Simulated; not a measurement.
**A computed series for PtSe2: pressure series**

The reference is PtSe2 in the CdI2 type structure (space group P-3m1, No. 164; a = 3.7391 Å, c = 4.6295 Å; layered).

Cell and atoms are relaxed at each pressure.

All numbers come from PBEsol-D3(BJ)/PAW, scalar-relativistic without spin-orbit coupling.

Notes on the quantities. enthalpy: H = E + PV relative to the base's energy.

```tsv
case	lattice parameter a	enthalpy
base	3.739 Å	–
pressure −2 GPa	3.752 Å	-0.24 eV/atom
pressure −1 GPa	3.746 Å	-0.12 eV/atom
pressure 0.3 GPa	3.737 Å	+0.03 eV/atom
pressure 0.7 GPa	3.735 Å	+0.08 eV/atom
pressure 1.5 GPa	3.730 Å	+0.17 eV/atom
pressure 3 GPa	3.721 Å	+0.34 eV/atom
pressure 5 GPa	3.710 Å	+0.57 eV/atom
pressure 7.5 GPa	…	+0.84 eV/atom
pressure 10 GPa	3.685 Å	+1.11 eV/atom
```

**Question.** What belongs in the blanks?

**Answer.** 
- pressure 7.5 GPa, lattice parameter a: 3.698 Å

Load acts through the strain it causes; cell and atoms are relaxed under it. Stability against distortions was not tested. No other phases were tried under pressure. The final runs are not spin-polarised.
